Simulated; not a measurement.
Worked sum: energy change from cell B to cell A (Se taken out, in a slab cell with 25 atoms a plane)

This concerns the energy change from cell B to cell A (Se taken out, in a slab cell with 25 atoms a plane). Reaction: cell B → cell A + Se (P3₁21). Negative: the products are lower in energy.

A: a layer of WSe2 (P6₃/mmc), 74 atoms, hexagonal cell of 16.40 Å (232.8 Å²), symmetry P3m1 within 0.02 Å, 3.6 Å thick under 16 Å of vacuum, in-plane vectors held at the crystal's; planes from bottom to top: Se25 | W25 | Se24; Se missing from the crystal's sites; spin state with PBE: run without spin.

B: a layer of WSe2 (P6₃/mmc), 75 atoms, hexagonal cell of 16.40 Å (232.8 Å²), symmetry P-6m2 within 0.02 Å, 3.4 Å thick under 16 Å of vacuum, in-plane vectors held at the crystal's; planes from bottom to top: Se25 | W25 | Se25; all atoms within 0.5 Å of the crystal's sites, so no reconstruction; spin state with PBE: run without spin.

Method: PAW, neutral cells at 0 K with nuclei at rest, on structures from PBE+D3(BJ). The program runs with its PAW set soft_1. Other levels take these structures. The lattices are those relaxed with PBE+D3(BJ), so at other levels the solids can be strained, which adds to the spread. Larger cells are relaxed from a start prepared with the learned potential CHGNet, on a coarser mesh till forces fall under 0.03 eV/Å, which some starts already meet. A dispersion term (D3(BJ), or D4 for r2SCAN) was computed beside these levels and is taken off wherever the name lacks it. Space groups of crystals are read within 0.01 Å. The runs are scalar-relativistic, without spin-orbit coupling. The d electrons get no Hubbard U. Cell A has symmetry P3m1 within 0.02 Å and got no random move, so less symmetric positions, which may lie lower, weren't tried.

Total energies of the cells in eV, at zero smearing width. They compare only within one column; the weights balance every element.

```
cell                                     atoms  weight            PBE           RPBE
---------------------------------------  -----  ------  -------------  -------------
A: WSe2(0001) layer with Se sites empty     74      +1  -527672.55003  -528287.09825
B: WSe2(0001) layer                         75      −1  -533144.04706  -533764.40081
Se (P3₁21)                                   3    +1/3   -16407.17990   -16425.15702
```

PBE: (-527672.55003) − (-533144.04706) + 1/3 × (-16407.17990) = 2.437 eV.

RPBE: (-528287.09825) − (-533764.40081) + 1/3 × (-16425.15702) = 2.250 eV.

What follows from the PBE value: Per mole of the reaction as written, 2.437 eV × 96.485 = 235.1 kJ.
